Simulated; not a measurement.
Worked calculations on one periodic cell of amorphous zirconia (Zr₃₇O₇₄): Zr37O74, 111 atoms, volume 1415.6 Å³, made by an ab initio MD melt-quench and relaxed with DFT. It is a model cell: composition and starting density were chosen by hand, and all elements were melted together. Cycles of charging were run to anneal it. Method: PBE, scalar-relativistic without spin-orbit coupling (plane waves to 420 eV, PAW). Sampling: a 2×2×2 Γ-centred mesh; Fermi-Dirac width 0.02 eV; no spin polarisation. Its volume was held where the quench left it, its shape was held as a cube, and it stands at a mean pressure of 1.6 GPa with stress components up to 2.2 GPa; the relaxation ran on the zone centre alone. Its density went from a set 5.35 to 5.35 g/cm³. The cell is small and was quenched far faster than a real film, so it is one sample of the glass.

Count formal charges (Zr +4, O -2). What does the count lead one to expect at the Fermi level, and what does the calculation give?

37 × (+4) + 74 × (-2) = 0. The charges balance, so the anion-derived valence states can be full and a gap can open. On this mesh the highest filled and lowest empty level lie 3.16 eV apart, the PBE gap of this cell, with a localised state at one edge or both.

Four energies for an added electron at PBE on the zone centre alone (charged cells in a uniform background, spin-polarised): neutral at the neutral geometry -196969.031 eV; charged at the neutral geometry -196956.346 eV; charged and relaxed -196956.681 eV; neutral at the charged geometry -196968.499 eV.

Find the two relaxation energies and their sum, the reorganisation energy.

On charging: -196956.346 − (-196956.681) = 0.335 eV. On discharging: -196968.499 − (-196969.031) = 0.532 eV. The sum is 0.867 eV. The carrier's level spreads over 8 of the 111 atoms' worth, so it counts as partly localised, most on one Zr atom with neighbours O 1.95 Å, O 2.02 Å, O 2.08 Å, O 2.10 Å, O 2.21 Å, O 2.28 Å (neutral geometry). The values are uncorrected: the image energy of a point charge in this cell, 2.84 × 14.40 / (2 × 11.2) = 1.8 eV before screening, is screened by electrons alone at the fixed geometry and by ions too after relaxing, and the carrier can be spread before it relaxes, so each term can be off by up to that value times 1/ε∞, some tenths of an eV. PBE's self-interaction favours spread-out carriers, so a hybrid can localise more.

Four energies for a hole at PBE on the zone centre alone (charged cells in a uniform background, spin-polarised): neutral at the neutral geometry -196969.031 eV; charged at the neutral geometry -196978.374 eV; charged and relaxed -196978.675 eV; neutral at the charged geometry -196968.117 eV.

Find the two relaxation energies and their sum, the reorganisation energy.

On charging: -196978.374 − (-196978.675) = 0.301 eV. On discharging: -196968.117 − (-196969.031) = 0.914 eV. The sum is 1.215 eV. The carrier's level spreads over 3 of the 111 atoms' worth, so it counts as localised, most on one O atom with neighbours Zr 2.10 Å, Zr 2.14 Å, Zr 2.22 Å (neutral geometry). The values are uncorrected: the image energy of a point charge in this cell, 2.84 × 14.40 / (2 × 11.2) = 1.8 eV before screening, is screened by electrons alone at the fixed geometry and by ions too after relaxing, and the carrier can be spread before it relaxes, so each term can be off by up to that value times 1/ε∞, some tenths of an eV. PBE's self-interaction favours spread-out carriers, so a hybrid can localise more.
